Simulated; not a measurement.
Si on the (111) surface of germanium (2x2 Ge adatom at T4; a constructed slab, bottom: 4 H on 4 bottom sites), one in a cell of 57 Å², started at the site 'over Ge at depth 1.5 Å'

Level of theory: PBE (plane waves to 420 eV, PAW).

Model: 38-atom slab, 13.7 Å thick at the start with caps and adatoms under the adsorbate (thin: gaps and levels are the slab's own), 3x3x1 mesh, Fermi-Dirac 0.01 eV, dipole correction, 20 atoms held, the rest relaxed; held to the start's symmetry, so lower structures may exist; spin-polarised, no spin-orbit, no U, no dispersion correction. The slab shows no gap over 0.04 eV on its mesh. The starting moment vanished. At the end it is bonded to 2 Ge. In PBE it is, or lies within 0.03 eV of, the lowest of the starts that converged.

The energy of the end state, in which the adsorbate broke or entered a bond of the host, against bulk silicon (per atom, not a free atom) comes out as 125 kJ/mol, the change of the step from the bottom to the top vacuum level, against the clean slab is 0.15 eV and the energy released by relaxation is 0.32 eV. The height of the binding atom over the mean of the host atoms within 0.3 Å of the top one is 0.860 Å, the largest move of a host atom is 0.50 Å and the caution is the clean host was not checked against rearrangement in a larger or rattled cell. The cost comes out as around 70 core-minutes (rough).

A negative adsorption energy means that the adsorbate is more stable on the surface than in its reference.
